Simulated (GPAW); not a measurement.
Worked example: self-consistent single point of BiSb (R3m, 2 atoms in the cell) in GPAW.

Method: PBEsol, GPAW PAW datasets PBEsol (made by gpaw-setup) (plane waves; GPAW 25.7.0).

```
CELL_PARAMETERS angstrom
      2.21516     1.27893     3.95527
     -2.21516     1.27893     3.95527
      0.00000    -2.55785     3.95527
ATOMIC_POSITIONS crystal
  Sb 0.77224 0.77224 0.77224
  Bi 0.23196 0.23196 0.23196
```

Reference input (self-consistent single point, DFT PBEsol, plane waves, GPAW PAW datasets PBEsol (made by gpaw-setup)): mode = pw; ecut = 550 eV; xc = PBEsol; kpts = 3 3 3; mesh shift (steps) = 0 0 0; occupations.name = fermi-dirac; occupations.width = 0.1 eV; nbands = -4; convergence.forces = 0.001 eV/Å; convergence.bands = -2; symmetry.symmorphic = false; symmetry.tolerance = 0.0005. This run's input differs from it in these lines:

```diff
@@ -13,2 +13,3 @@
 calc = GPAW(mode=PW(550),
+            h=0.25,
             xc='PBEsol',
```

Output, abridged:

```
     iter     time        total  log10-change:
                         energy   eigst   dens  force
iter:   1 --:--:--   -10.029235   +0.76
iter:   2 --:--:--   -10.075547   +0.12  -1.70
iter:   3 --:--:--   -10.076387   -0.79  -1.71
iter:   4 --:--:--   -10.075150c  -1.83  -1.74
iter:   5 --:--:--   -10.083234c  -2.49  -2.18
iter:   6 --:--:--   -10.067537   -2.81  -2.08
iter:   7 --:--:--   -10.067750   -3.92  -2.80
iter:   8 --:--:--   -10.067756c  -4.61  -2.75
iter:   9 --:--:--   -10.067684c  -4.28  -2.75
iter:  10 --:--:--   -10.067702c  -4.85  -2.75
iter:  11 --:--:--   -10.068738c  -3.77  -2.78
iter:  12 --:--:--   -10.067359c  -3.96  -2.52
   [... 9 lines left out ...]
iter:  22 --:--:--   -10.067396c  -6.25  -3.72
iter:  23 --:--:--   -10.067395c  -5.60  -3.66
iter:  24 --:--:--   -10.067397c  -6.84  -3.72
iter:  25 --:--:--   -10.067397c  -6.91  -3.82
iter:  26 --:--:--   -10.067398c  -7.26  -4.06c
iter:  27 --:--:--   -10.067398c  -7.45c -4.20c
iter:  28 --:--:--   -10.067398c  -7.68c -4.31c -2.05
iter:  29 --:--:--   -10.067397c  -7.29  -4.45c
iter:  30 --:--:--   -10.067397c  -8.22c -4.68c -1.93
iter:  31 --:--:--   -10.067397c  -8.43c -4.91c -2.82
iter:  32 --:--:--   -10.067397c  -8.89c -5.15c -2.75
iter:  33 --:--:--   -10.067397c  -9.40c -5.24c -3.10c
Converged after 33 iterations.

Dipole moment: (-0.000000, -0.000000, -0.896086) |e|*Ang

Energy contributions relative to reference atoms: (reference = -760898.679690)

Kinetic:        +15.231708
Potential:      -15.205776
External:        +0.000000
XC:              -8.797268
Entropy (-ST):   -0.000665
Local:           -1.295729
SIC:             +0.000000
--------------------------
Free energy:    -10.067730
Extrapolated:   -10.067397

Showing only first 2 kpts
 Kpt  Band  Eigenvalues  Occupancy
  0    13      4.57947    1.99999
  0    14      4.57950    1.99999
  0    15      7.98499    0.00000
  0    16      8.74837    0.00000

  1    13      3.59636    2.00000
  1    14      3.66486    2.00000
  1    15      8.20372    0.00000
  1    16      8.47216    0.00000

Fermi level: 5.85639

Gap: 1.418 eV
Transition (v -> c):
  (s=0, k=2, n=14, [0.33, 0.00, 0.00]) -> (s=0, k=2, n=15, [0.33, 0.00, 0.00])
No difference between direct/indirect transitions
Energy (eV): -10.067397

Forces in eV/Ang:
  0 Sb    0.00000    0.00000   -0.15949
  1 Bi    0.00000    0.00000    0.15944

Stress tensor:
    -0.002016     0.000000     0.000000
     0.000000    -0.002016     0.000000
     0.000000     0.000000     0.014090
Stress (GPa, Voigt): [-0.3229 -0.3229  2.2575  0.      0.      0.    ]
```

The run converged in 33 iterations. GPAW prints stress with tension positive. Against the reference run the free energy drops by 1.6 meV/atom, the pressure moves little (-0.57 to -0.54 GPa), the largest force hardly changes (0.157 to 0.159 eV/Å) and the gap on the mesh stays at 1.418 eV. That gap is an artefact of the coarse 3 × 3 × 3 mesh, which misses the zone-boundary points L and T, where the band edges of Bi–Sb crystals lie: such crystals are semimetals or have very narrow gaps.

The starting cell comes from a database of computed structures (which also holds hypothetical and non-ambient phases and stackings), without a prior relaxation at this level. Its lattice was rescaled by up to half a per cent. One atom was moved a little off its site on purpose. Spin-orbit coupling is off.
